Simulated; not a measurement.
Given:

```
CELL_PARAMETERS angstrom
      5.60767    -1.68824     0.00000
      5.60767     1.68824     0.00000
     -1.00447     0.00000     5.81913
ATOMIC_POSITIONS crystal
  N  0.69300 0.69300 0.54446
  N  0.18201 0.18201 0.08256
  N  0.92460 0.92460 0.28319
  N  0.45086 0.45086 0.83574
  Ga 0.00272 0.00272 0.00675
  In 0.49701 0.49701 0.49141
  In 0.25370 0.25370 0.76035
  Ga 0.74610 0.74610 0.24553
```

No spin polarisation.

Calculations: PBE, no SOC. k-mesh 10×10×6 (Γ-centred); smearing 0.05 eV (Fermi–Dirac).

**Question.** Estimate the valence-band top at Γ (three highest levels, from the VBM).

**Answer.** 0.00, -0.10, -0.17 eV.

**Question.** Estimate the gap character (in this cell's own zone, which can be folded).

**Answer.** Direct at Γ.

Each cell is one ordered arrangement of few atoms, which overstates ordering effects compared with a random alloy. Stability against distortions was not tested. The cell was made from GaN by this change: x(In) = 0.5, 8 atoms, Cm. The zero or small gap of InGaN2 can change with the level of theory.
